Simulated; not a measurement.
Start from Zr in the hcp (Mg type) structure (space group P6_3/mmc, No. 194; a = 3.2304 Å, c = 5.1788 Å; relaxed with 0.1 eV smearing). Axes: x lies along a and z along c of the hexagonal cell.

Calculations: PBE (PAW, scalar-relativistic without spin-orbit coupling).

Strains are applied to the cell and any free atomic positions relax.

One change was made to it. Results:

| quantity | base | after |
|---|---|---|
| pressure (mean of the normal stresses, compression positive) | 0.0 GPa | 0.0 GPa |
| energy relative to the base (free energy F) | 0 meV/atom | +2.2 meV/atom |
| shortest interatomic distance | 3.191 Å | 3.146 Å |

Problem. Which change produced these results?
A. tensor shear ε_xz = +0.57 %
B. tensor shear ε_xz = +0.86 %
C. tensor shear ε_xz = +0.29 %
D. tensor shear ε_xz = +1.71 %

Solution. D, tensor shear ε_xz = +1.71 %. For comparison, the energy relative to the base in the other runs: tensor shear ε_xz = +0.29 % gives +0.1 meV/atom; tensor shear ε_xz = +0.86 % gives +0.5 meV/atom; tensor shear ε_xz = +0.57 % gives +0.2 meV/atom.

Stability against distortions was not tested. The final runs are not spin-polarised.
